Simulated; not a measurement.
## WS2: shear stress against shear

WS2 (2H layered, P6_3/mmc, 17.434 Å³/atom and stress up to 0.01 GPa in the relaxed cell, c along z) under an engineering shear γ in the xz plane. PBE-D3(BJ) in a plane-wave DFT program (PAW, default set), 420 eV, 12×12×3 Γ-centred mesh, Fermi-Dirac smearing 0.05 eV; ions are relaxed, or left where forces stay under 0.02 eV/Å, within the symmetry of each cell. Stress is positive for a compressed cell.

Here s stands for strain and y for shear stress.

```csv
strain (%),shear stress (GPa)
0.00,0.00
0.66,-0.14
1.34,-0.28
2.00,-0.42
4.00,?
```

Taking a straight line for y over the 4 complete rows: Means: s 1.0000, y -0.210. About the means, the sum of products is -0.46760 and the sum of squares of s is 2.2312; the slope is their ratio. Least squares gives y = 0.000 - 0.2096·s. Residuals (row less fit): 0.000, -0.002, 0.001, -0.001; standard error 0.001 (degrees of freedom: 2). The slope gives the elastic constant C44 = 20.96 ± 0.10 GPa (± standard error of the fit, which holds the terms cut off).

What does the fit predict for y at s = 4.00, and how far is the calculated value from it?

y = 0.000 - 0.2096 × 4.00 = -0.838 GPa. The calculation gives -0.78 GPa, 0.058 GPa above the prediction (7.4 % of the range of y in the table). The row lies outside the fitted rows, so this is an extrapolation. The scatter of the fitted rows lies at the last printed digit.

A polynomial of degree 3 through the 6 other runs of the series gives -0.78 there, so most of the miss is curvature that the fit leaves out. Spin-orbit coupling is left out, which can shift these values for the heavy elements here. Rows are the converged runs of the series near zero and its far end, less any whose ions stayed unrelaxed beside relaxed ones; series whose fitted rows scatter by over a few per cent of the range, as at a crossing or softening among them, aren't shown in this form. Most that stay on the fit to the last digits aren't either.
